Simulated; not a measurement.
Base system: BaTiO3 (space group P4mm, No. 99; a = 3.985 Å, c = 4.201 Å). Axes: x, y, z lie along a, b, c of the conventional cell.

(Cell as relaxed with PBE.)

Levels (PAW): PBE (420 eV, spin-orbit coupling left out); PBEsol (420 eV, spin-orbit coupling left out).

Each level relaxes its own structure.

```csv
base,PBE,PBEsol
volume per atom,13.35 Å³,12.65 Å³
lattice parameter a,7.531 bohr,7.475 bohr
band gap,1.84 eV,1.85 eV
```

Now apply this change: tensor shear ε_yz = −2.49 % (engineering shear γ = -0.0498); the atoms relax in the strained cell.

| quantity | PBE | PBEsol |
|---|---|---|
| band gap | 2.13 eV | 2.01 eV |
| energy relative to the base (free energy F) | +7.0 meV/atom | +9.6 meV/atom |
| largest internal atomic displacement | 0.076 Å | 0.065 Å |
| stress (xx, yy, zz, yz, xz, xy; compression positive) | (0.28, 2.51, 0.63, 4.09, 0.00, 0.00) GPa | (0.26, 2.12, 0.65, 5.26, 0.00, 0.00) GPa |

PBE's band gap lies 0.111 eV above PBEsol's; PBE's energy relative to the base lies 2.6 meV/atom below PBEsol's; PBE's largest internal atomic displacement lies 0.011 Å above PBEsol's. Neither level is exact; PBEsol is the comparison here, not a measurement.

Gaps are read on the SCF mesh and a high-symmetry path. Whether these cells are dynamically stable was not tested. The final runs are not spin-polarised.
